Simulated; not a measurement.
**Smallest direct gap on the k points sampled of SrSnO3 (Pm-3m, No. 221, 5 atoms in the cell; start mp-546973; a measured phase of this formula has another space group) at several levels of theory**

No measured value is used here.

LDA and r²SCAN are each at their own relaxed cell (LDA 12.97, r²SCAN 13.38 Å³/atom), the three hybrids at the PBEsol cell (13.37 Å³/atom).

Problem. Put these levels in order of the smallest direct gap on the k points sampled that they give for SrSnO3 (Pm-3m, No. 221, 5 atoms in the cell; start mp-546973; a measured phase of this formula has another space group), smallest first: LDA, PBE0, dielectric-dependent PBEsol hybrid, r²SCAN, r²SCAN0.

Solution. LDA (2.58 eV), r²SCAN (3.06 eV), dielectric-dependent PBEsol hybrid (4.43 eV), PBE0 (4.72 eV), r²SCAN0 (5.27 eV)

At these levels the smallest gap is indirect and lower: r²SCAN 2.23, PBE0 3.90, r²SCAN0 4.45, LDA 1.72, dielectric-dependent PBEsol hybrid 3.60 eV. Computed values are for a static lattice. Spin–orbit coupling is included only where a level's name says +SOC; with heavier elements it mostly lowers gaps and can invert bands.  The hybrids' values are at the PBEsol cell; r²SCAN at the level's own equilibrium cell; LDA at the level's own relaxed cell. Cutoffs and k meshes differ between the levels. The program's density-functional and Hartree–Fock values are scalar-relativistic unless marked +SOC, with PAW data made under PBE.

A start named mp-… is a Materials Project structure, which need not be a measured phase.
